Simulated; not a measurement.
By hand: surface energy of the Si(100) slab, the mean of its two faces

Consider the surface energy of the Si(100) slab, the mean of its two faces. Reaction: 24 Si (diamond) → cell A.

A: a slab of Si (diamond, Fd-3m) cut along (100), 24 atoms, rectangular cell of 3.87 × 7.74 Å (29.9 Å²), symmetry Pmma, 15.0 Å thick under 16 Å of vacuum, in-plane vectors held at the crystal's; planes from bottom to top: Si2 × 12; all atoms within 0.5 Å of the crystal's sites, so no reconstruction, which faces of such crystals often take at lower energy; spin state with PBE: run without spin.

Setting: static, neutral cells (PAW) whose structures rest at the PBE level. The program runs with its default PAW set. Other levels take these structures. The lattices are those relaxed with PBE, so at other levels the solids can be strained, which adds to the spread. Larger cells are relaxed from a start prepared with the learned potential CHGNet till forces fall under 0.03 eV/Å, which some starts already meet. A dispersion term (D3(BJ), or D4 for r2SCAN) was computed beside these levels and is taken off wherever the name lacks it.

Total energies of the cells in eV, at zero smearing width. They compare only within one column; the weights balance every element.

```tsv
cell	atoms	weight	r2SCAN	PBE+D3(BJ)
A: Si(100) slab	24	+1	-15328.56558	-15258.10988
Si (diamond)	4	−6	-2556.25957	-2544.46865
```

r2SCAN: (-15328.56558) − 6 × (-2556.25957) = 8.9918 eV; dividing by 2 × 29.921 Å² and converting at 16.022 J/m² per eV/Å² gives 2.41 J/m².

PBE+D3(BJ): (-15258.10988) − 6 × (-2544.46865) = 8.7020 eV; dividing by 2 × 29.921 Å² and converting at 16.022 J/m² per eV/Å² gives 2.33 J/m².
